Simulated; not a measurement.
We look at the strain energy of Mo, cell A over cell B. The value is E(A) − E(B), in meV per atom.

A: Mo (bcc, Im-3m), 1 atom in the cell, strained: lattice held at the given values; spin state with PBE: run without spin, k-point mesh 16×16×16 on the run's own vectors.
```yaml
crystal:
  lattice:
    - [3.40673, 0.00000, 0.00000]
    - [-1.13558, 3.21189, 0.00000]
    - [-1.13558, -1.60595, 2.78158]
  atoms:
    - { symbol: Mo, position: [0.00000, 0.00000, 0.00000] }
```

B: Mo (bcc, Im-3m), 1 atom in the cell, strained: lattice held at the given values; spin state with PBE: run without spin, k-point mesh 21×21×21 on the run's own vectors.
```
Mo
1.0
    2.72538     0.00000     0.00000
   -0.90846     2.56951     0.00000
   -0.90846    -1.28476     2.22527
Mo
1
Direct
  0.00000   0.00000   0.00000
```

All numbers come from an electronic-structure code, plane waves with PAW, its PAW set soft_1, cutoff 420 eV, 500 eV for r2SCAN. The structures are at rest with PBE, within the held lattices; other levels are single points on them. Neutral cells; Fermi-Dirac smearing of at most 0.10 eV in the solids, energies taken to zero width. The lattices are those relaxed with PBE or held as stated, so at other levels the solids can be strained, which adds to the spread. A dispersion term (D3(BJ), or D4 for r2SCAN) was computed beside these levels and is taken off wherever the name lacks it. Nuclei at rest; no vibrational terms. No phonons were computed, so the higher form may be unstable once its symmetry is let go.

Q: Predict the value from r2SCAN.

A: 3507 meV/atom for A less B, so Mo (bcc, Im-3m) (B) lies lower.

Q: What do the other levels give, and how wide is the spread?

A: 
| Functional | value (meV/atom) | less r2SCAN |
|---|---|---|
| PBE | 3254 | -253 |

The levels span 253 meV/atom, from PBE (3254) to r2SCAN (3507).
